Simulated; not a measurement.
Base system: LaFePO (space group P4/nmm, No. 129; a = 3.932 Å, c = 8.508 Å; non-magnetic; a cell from a computed database, its experimental status unchecked). Axes: x, y, z lie along a, b, c of the conventional cell.

All numbers come from Kohn–Sham DFT with the PBE functional, run with PAW and 420 eV plane waves, spin-orbit coupling left out.

Strains are applied to the cell and any free atomic positions relax; under biaxial strain the out-of-plane vector relaxes too.

One change was made to it. Results:

| quantity | base | after |
|---|---|---|
| shortest interatomic distance | 2.229 Å | 2.226 Å |
| pressure (mean of the normal stresses, compression positive) | 0.0 GPa | 0.0 GPa |

Task: Which of these changes matches the shifts?
A. isotropic strain +0.47 %
B. tensor shear ε_xz = −0.66 %
C. biaxial strain +4.19 %, plane normal [001], relaxed out of plane

Result: B, tensor shear ε_xz = −0.66 %. For comparison, the pressure in the other runs: biaxial strain +4.19 %, plane normal [001], relaxed out of plane gives -5.8 GPa; isotropic strain +0.47 % gives -1.5 GPa.

Without a gap, meshes like the base's 12×12×6 leave anisotropic stresses uncertain by several tenths of a GPa, and small strain energies with them. Whether these cells are dynamically stable was not tested. Seeded moments were not kept for the base. No Hubbard U is applied and the magnetic state is the run's own (LaFePO not spin-polarised; LaFePO non-magnetic); other magnetic orders, which need larger cells, were not tried and can change the gap. The final runs are not spin-polarised.
